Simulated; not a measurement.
The reference is TaAs$_{2}$ (space group C2/m, No. 12; a = 9.3332 Å, b = 3.3691 Å, c = 7.7466 Å, α = γ = 90.00°, β = 119.66°; a cell from a computed database, its experimental status unchecked).

Computed with PBEsol (PAW, no spin-orbit coupling).

Base values:

* **Pressure**: 0.0 GPa

Perturbation: every lattice vector is shortened by 2.55 %, atoms relaxed at fixed cell.

Q: How does this affect the energy relative to the base, largest internal atomic displacement and pressure?

A: The energy grows by 52 meV/atom; the largest internal atomic displacement is 0.033 Å; the pressure (mean of the normal stresses, compression positive) goes from zero to 13.6 GPa.

The cells carry an imposed strain or load. Whether these cells are dynamically stable was not tested. All final runs are without spin polarisation.
